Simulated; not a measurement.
Output of an unnamed-code run (abridged):

```
WARN the atoms were moved onto the symmetric positions of the space group found under crystal.symmetry.tolerance 1.0e-5 (fractional …
WARN dft: RAYON_NUM_THREADS=1 ignored (pool sized by the plan → 1); use --threads N
Pseudopotentials: kind: paw
Pseudopotential: Zr, paw, valence charge 12
Pseudopotential: B, paw, valence charge 3
Crystal: 3 atoms, lattice volume = 31.183 Å³
Basis set: ecut = 420 eV, 575 PW (Γ), exchange–correlation on 48×48×48 points (8 copies of the dense FFT grid, shifted against one another)
Bands: 13, of which v1, the nominal top of the filled ones, is band 9 counted from 1 (8 counted from 0)
Symmetry: 12 space group operations
Space group: P6mm (ITA 183), of the structure as read, at distance tolerance 3.1e-5 Å
k-points: 95 of 1296 (time reversal used)
Initial density: superposition of atomic densities (neutral atoms: chi_scale 0, normalization atom), corrected by the library's trained network
Initial wavefunctions: pseudopotential atomic-orbital guess
Eigensolver: davidson
Functional: x = pbe(κ = 0.804, μ = 0.2195149727645171), c = pbe(β = 0.06672455060314922)
SCF iter   1: F=—  HF=-4498.708182 eV  |F-HF|=—  |Δ(HF+E_count)|=         —  Δρ=1.62e-3  dr2=6.95e-4  ethr=1.77e-3  ⟨swp⟩=4.8  Hψ=6005  notcnv=0
all-band conjugate gradients solve this SCF's bands
preconditioner: auto → none
SCF iter   2: F=—  HF=-4498.708131 eV  |F-HF|=—  |Δ(HF+E_count)|=   5.14e-5  Δρ=9.73e-4  dr2=3.63e-4  ethr=3.86e-6  ⟨swp⟩=2.3  Hψ=2674  notcnv=0
SCF iter   3: F=—  HF=-4498.708109 eV  |F-HF|=—  |Δ(HF+E_count)|=   2.17e-5  Δρ=4.01e-4  dr2=4.68e-5  ethr=2.01e-6  ⟨swp⟩=2.0  Hψ=1728  notcnv=0
SCF iter   4: F=—  HF=-4498.708088 eV  |F-HF|=—  |Δ(HF+E_count)|=   2.07e-5  Δρ=1.24e-4  dr2=2.81e-6  ethr=2.60e-7  ⟨swp⟩=2.9  Hψ=2100  notcnv=0
SCF iter   5: F=—  HF=-4498.708087 eV  |F-HF|=—  |Δ(HF+E_count)|=   8.14e-7  Δρ=2.50e-5  dr2=3.77e-7  ethr=1.56e-8  ⟨swp⟩=2.0  Hψ=2088  notcnv=0
SCF iter   6: F=—  HF=-4498.708087 eV  |F-HF|=—  |Δ(HF+E_count)|=   7.85e-8  Δρ=2.20e-5  dr2=1.24e-7  ethr=5.56e-10  ⟨swp⟩=5.0  Hψ=5767  notcnv=0
SCF iter   7: F=-4498.708087 eV  HF=-4498.708087 eV  |F-HF|=1.40e-10  |Δ(HF+E_count)|=   4.96e-8  Δρ=1.08e-6  dr2=2.70e-10  ethr=5.56e-10  ⟨swp⟩=4.0  Hψ=3810  notcnv=0
SCF 1 converged in 7 iterations: F = -4498.708087 eV  dr2 = 2.70e-10
SCF converged after 7 iterations
Free energy (F): -4498.708087 eV
Harris-Foulkes:  -4498.708087 eV  (|F-HF|=1.40e-10)
Internal energy: -4498.699925 eV  (E = F + TS)
E sigma→0 (E₀):  -4498.704006 eV
Entropy (-TS):   -0.008162 eV (-2.721 meV/atom)
Fermi energy:    15.594503 eV
--- Per-component energies (eV) ---
  E_band       = -29.447615
  E_kinetic    = 433.962967
  E_local      = -564.279483  (includes V_loc(G=0)·N_el)
  E_nonlocal   = 100.484178
  E_hartree    = 178.210954
  E_xc         = -228.553647
  E_vxc        = -270.819632  (∫ρ·V_xc dr)
  E_paw        = -3110.830432  (= ΣΔE_a)
  E_vpaw       = -85.217229  (= ΣTr[D̂ρ^β])
  E_aug_tail   = 0.000017  (compensation charges beyond the density's cutoff)
  E_ewald      = -1307.694478
  E_smearing   = -0.008162  (= −TS)
  E_closure    = 0.000000  (closes the sum)
  Σ components = -4498.708087   (vs F -4498.708087, Δ=0.00e0)
--- Forces (eV/Å), atoms counted from 1 ---
  atom   1  Zr    -0.00000000     0.00000000    -0.68245161
  atom   2  B      0.00000000    -0.00000000     0.34122542
  atom   3  B     -0.00000000     0.00000000     0.34122542
  max |Σ_I F_I| component: 7.80e-7 eV/Å
--- Stress (GPa, compression-positive) ---
       -2.806276       0.000000       0.000000
        0.000000      -2.806276       0.000000
       -0.000000       0.000000      -1.284257
  P = ⅓ Tr σ = -2.2989 GPa (-22.989 kbar)
  The stress holds the Pulay correction. Without it, at fixed plane waves, as pw.x and ABINIT print it: P = -2.4878 GPa
--- Band table (eV; the first three rows and the last of 95) ---
  k-point 0: bands = ["-33.1060", "-11.2874", "-10.7556", "-10.7556", "2.9032", "12.8283", "12.9444", "12.9444", "13.4142", "18.8567", "18.8567", "19.6828", "19.6828"]
  k-point 1: bands = ["-33.1039", "-11.3292", "-10.7528", "-10.7528", "3.0802", "11.8953", "13.0581", "13.0581", "14.2881", "18.0689", "18.0689", "19.3181", "19.3181"]
  k-point 2: bands = ["-33.0985", "-11.4331", "-10.7455", "-10.7455", "3.5682", "10.6872", "13.3915", "13.3915", "15.3875", "17.0441", "17.0441", "18.4273", "18.4273"]
  k-point 94: bands = ["-32.9668", "-11.3639", "-11.3313", "-11.3313", "6.8989", "6.8989", "10.5902", "12.8904", "12.8904", "19.5541", "21.1744", "21.1744", "22.1377"]
```

The structure:

```
CELL_PARAMETERS angstrom
      1.59292    -2.75903     0.00000
      1.59292     2.75903     0.00000
      0.00000     0.00000     3.54765
ATOMIC_POSITIONS crystal
  Zr 0.00000 0.00000 0.01409
  B  0.33333 0.66667 0.50000
  B  0.66667 0.33333 0.50000
```

Problem. Write an input that gives this output.

Solution. Other spellings and defaults could give the same log, and not every line can be read from it. The input that was run (DFT, PBE, plane waves, default PAW files):

Unnamed-code input:
```yaml
crystal:
  lattice:
    - [1.59292500, -2.75902700, 0.00000000]
    - [1.59292500, 2.75902700, 0.00000000]
    - [0.00000000, 0.00000000, 3.54765000]
  atoms:
    - { symbol: Zr, position: [0.00000000, 0.00000000, 0.01409400] }
    - { symbol: B, position: [0.33333300, 0.66666700, 0.50000000] }
    - { symbol: B, position: [0.66666700, 0.33333300, 0.50000000] }
basis:
  ecutwfc: 420.0 eV
kpoints:
  mp_grid: { grid: [12, 12, 9] }
hamiltonian:
  xc: pbe
  pseudopotentials: { kind: paw }
scf:
  occupations: { method: fermi_dirac, width: 0.1 eV }
output:
  forces: true
  eigenvalues: true
  stress: true
```

The starting cell has typed, rounded lattice constants, without a prior relaxation at this level. Its lattice was rescaled by up to half a per cent. One atom was moved a little off its site on purpose. The unnamed code's pressure includes its estimate of the finite-basis (Pulay) stress.

The unnamed code is a quantum-chemistry and plane-wave program.
